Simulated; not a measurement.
# AlN under a change: uniaxial strain ε_xx = −2.40 %

The parent structure is AlN in the wurtzite structure (space group P6_3mc, No. 186; a = 3.1302 Å, c = 5.0180 Å). Axes: x lies along a and z along c of the hexagonal cell.

Perturbation: uniaxial strain ε_xx = −2.40 %, all other strain components held at zero; the atoms relax in the strained cell.

All numbers come from PBE (PAW; 420 eV plane waves; no SOC). k-mesh 12×12×7 (Γ-centred); smearing 0.05 eV (Fermi–Dirac).

The volume per atom falls by 0.26 Å³ to 10.39 Å³ and the shortest interatomic distance drops by 0.019 Å to 1.883 Å. The energy grows by 7.4 meV/atom and the pressure (mean of the normal stresses, compression positive) goes from zero to 50.4 kbar. The band gap goes up by 0.264 eV to 4.30 eV (an upper bound: an edge found on the path is not a true extremum; the changed cell) and the largest internal atomic displacement is 0.014 Å. The stress (xx, yy, zz, yz, xz, xy; compression positive) is (9.47, 3.21, 2.43, 0.00, 0.00, 0.00) GPa.

Final structure:

```yaml
crystal:
  lattice:
    - [3.05511, 0.00000, 0.00000]
    - [-1.52755, 2.71086, 0.00000]
    - [0.00000, 0.00000, 5.01801]
  atoms:
    - { symbol: Al, position: [0.33405, 0.66810, 0.00128] }
    - { symbol: Al, position: [0.66595, 0.33190, 0.50128] }
    - { symbol: N, position: [0.33565, 0.67131, 0.38072] }
    - { symbol: N, position: [0.66435, 0.32869, 0.88072] }
```

Whether these cells are dynamically stable was not tested.
